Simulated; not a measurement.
Starting structure for W on the (000-1) surface of 4H silicon carbide (H on every top atom; a constructed slab, bottom: 1 H on 1 bottom sites), one in a cell of 33 Å², started at the site 'top H'.

Host crystal: 4H silicon carbide, with a band gap (PBE, scalar-relativistic without spin-orbit coupling).

```xyz
41
Lattice="6.1882 0.0000 0.0000 -3.0941 5.3591 0.0000 0.0000 0.0000 30.0000" Properties=species:S:1:pos:R:3 pbc="T T T"
Si     1.5470     0.8932    11.0627
Si     0.0000     3.5727    11.0627
Si     4.6411     0.8932    11.0627
Si     3.0941     3.5727    11.0627
C      0.0000     0.0000    11.6969
C     -1.5470     2.6796    11.6969
C      3.0941     0.0000    11.6969
C      1.5470     2.6796    11.6969
Si     0.0000     0.0000    13.5908
Si    -1.5470     2.6796    13.5908
Si     3.0941     0.0000    13.5908
Si     1.5470     2.6796    13.5908
C      0.0000     1.7864    14.2214
C     -1.5470     4.4659    14.2214
C      3.0941     1.7864    14.2214
C      1.5470     4.4659    14.2214
Si     0.0000     1.7864    16.1229
Si    -1.5470     4.4659    16.1229
Si     3.0941     1.7864    16.1229
Si     1.5470     4.4659    16.1229
C      0.0000     0.0000    16.7613
C     -1.5470     2.6796    16.7613
C      3.0941     0.0000    16.7613
C      1.5470     2.6796    16.7613
Si     0.0000     0.0000    18.6561
Si    -1.5470     2.6796    18.6561
Si     3.0941     0.0000    18.6561
Si     1.5470     2.6796    18.6561
C      1.5470     0.8932    19.2525
C      0.0000     3.5727    19.2525
C      4.6411     0.8932    19.2525
C      3.0941     3.5727    19.2525
H      1.5470     0.8932     9.5626
H      0.0000     3.5727     9.5626
H      4.6411     0.8932     9.5626
H      3.0941     3.5727     9.5626
H      1.5470     0.8932    20.3584
H      0.0000     3.5727    20.3584
H      4.6411     0.8932    20.3584
H      3.0941     3.5727    20.3584
W      1.5470     0.8932    22.3384
```

Level of theory: PBE (plane waves to 420 eV, PAW).

Slab: 41 atoms, 10.8 Å thick at the start with caps and adatoms under the adsorbate (thin: gaps and levels are the slab's own); k 4x4x1, smearing 0.01 eV, dipole-corrected; 20 atoms held, the rest relaxed; symmetry of the start imposed; spin-polarised, no spin-orbit, no U, no dispersion correction. Held atoms (counted from 1): 1, 2, 3, 4, 5, 6, 7, 8, 9, 10, 11, 12, 13, 14, 15, 16, 33, 34, 35, 36.

Problem. Which atoms move most when this structure relaxes, how far, and what energy is gained?

Solution. the energy falls by 0.14 eV. The run ends with a moment of 6.0 μB a cell. At the end the nearest atom to W is an H 2.41 Å away, too far for a W–H bond: the W atom has moved outward and sits weakly held over the capped surface. In PBE it is, or lies within 0.03 eV of, the lowest of the starts that converged. Moves over a fifth of the largest (Å, atoms counted from 1):

```tsv
atom	Δx	Δy	Δz
W41	0.00	0.00	0.44
```

Path of the relaxation:

| step | E − E_final (eV) |
|---|---|
| 1 | 0.141 |
| 2 | 0.025 |
| 3 | 0.008 |
| 4 | 0.001 |
| 5 | 0.000 |
| 6 | 0.000 |
